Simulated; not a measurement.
**PbS (within 0.1 Å of C2/m, No. 12, 4 atoms in the cell; start mp-561320; a measured phase of this formula has another space group)**

Calculation: r²SCAN+rVV10 (PAW).

Settings: plane-wave cutoff 500 eV, 10×10×1 k mesh (along the axes of the cell as run), Fermi–Dirac smearing 0.05 eV, scalar-relativistic PAW data made under PBE.

The structure is a thin PbS sheet, two atomic layers thick, with a wide empty space between its repeats along c. The gap is thus that of a nearly isolated sheet, not of bulk PbS, and the length of c has little physical meaning.

Cell (relaxed at this level):

```cif
data_Pb2S2
_chemical_formula_sum 'Pb2 S2'
_space_group_name_H-M_alt 'P 1'
_space_group_IT_number 1
_cell_length_a 4.19360
_cell_length_b 4.19360
_cell_length_c 22.29819
_cell_angle_alpha 93.792
_cell_angle_beta 93.792
_cell_angle_gamma 90.028
loop_
_space_group_symop_operation_xyz
  'x, y, z'
loop_
_atom_site_label
_atom_site_type_symbol
_atom_site_fract_x
_atom_site_fract_y
_atom_site_fract_z
_atom_site_occupancy
Pb1 Pb 0.73429 0.72008 0.93520 1
Pb2 Pb 0.27992 0.26571 0.06480 1
S1 S 0.24390 0.21752 0.94510 1
S2 S 0.78248 0.75610 0.05490 1
```

| Item | Value |
|---|---|
| band gap | 2.11 eV (on the SCF k mesh) |

Spin–orbit coupling is not included; with these elements it can move the gap by several tenths of an eV or more.

Static lattice: no zero-point or thermal effects.

The result took roughly 2.7 core-minutes.

A start named mp-… is a Materials Project structure, which need not be a measured phase.
